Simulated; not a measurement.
HfO2, response to strain

Take HfO$_{2}$ (space group P4_2/nmc, No. 137) as the base.

```
CELL_PARAMETERS angstrom
      3.60482     0.00000     0.00000
      0.00000     3.60482     0.00000
      0.00000     0.00000     5.26502
ATOMIC_POSITIONS crystal
  Hf 0.00000 0.00000 0.00000
  Hf 0.50000 0.50000 0.50000
  O  0.00000 0.50000 0.19324
  O  0.00000 0.50000 0.69324
  O  0.50000 0.00000 0.30676
  O  0.50000 0.00000 0.80676
```

Cartesian axes are those of the cell as printed.

Strains are applied to the cell and any free atomic positions relax; under biaxial strain the out-of-plane vector relaxes too.

Levels (PAW, earlier PAW set): PBE (420 eV, no SOC); PBEsol (420 eV, no spin-orbit coupling).

The base cell above is that of PBE; each level relaxes its own structures.

```json
[
 {"case": "biaxial strain −2.42 %, plane normal [001], relaxed out of plane", "shift of the gap caused by the change, PBE": "+0.02 eV", "shift of the gap caused by the change, PBEsol": "-0.06 eV"},
 {"case": "biaxial strain −1.23 %, plane normal [001], relaxed out of plane", "shift of the gap caused by the change, PBE": "+0.02 eV", "shift of the gap caused by the change, PBEsol": "…"},
 {"case": "biaxial strain −0.14 %, plane normal [001], relaxed out of plane", "shift of the gap caused by the change, PBE": "0.00 eV", "shift of the gap caused by the change, PBEsol": "…"},
 {"case": "isotropic strain +1.49 %", "shift of the gap caused by the change, PBE": "-0.10 eV", "shift of the gap caused by the change, PBEsol": "…"},
 {"case": "uniaxial strain ε_xx = +2.79 %", "shift of the gap caused by the change, PBE": "-0.18 eV", "shift of the gap caused by the change, PBEsol": "-0.15 eV"},
 {"case": "uniaxial strain ε_xx = +5.25 %", "shift of the gap caused by the change, PBE": "-0.39 eV", "shift of the gap caused by the change, PBEsol": "…"},
 {"case": "uniaxial strain ε_zz = −2.61 %", "shift of the gap caused by the change, PBE": "-0.17 eV", "shift of the gap caused by the change, PBEsol": "-0.18 eV"},
 {"case": "tensor shear ε_xy = −0.91 %", "shift of the gap caused by the change, PBE": "-0.03 eV", "shift of the gap caused by the change, PBEsol": "-0.03 eV"}
]
```

Q: What belongs in the blanks?

A: 
- biaxial strain −1.23 %, plane normal [001], relaxed out of plane, shift of the gap caused by the change, PBEsol: -0.03 eV
- biaxial strain −0.14 %, plane normal [001], relaxed out of plane, shift of the gap caused by the change, PBEsol: 0.00 eV
- isotropic strain +1.49 %, shift of the gap caused by the change, PBEsol: -0.05 eV
- uniaxial strain ε_xx = +5.25 %, shift of the gap caused by the change, PBEsol: -0.37 eV

The two levels differ by at most about 0.09 eV. They disagree on the order of isotropic strain +1.49 % and biaxial strain −2.42 %, plane normal [001], relaxed out of plane.

With Hf present, leaving out spin-orbit coupling can change the band edges. Stability against distortions was not tested. This is not the structure that HfO2 has at room temperature and ambient pressure.
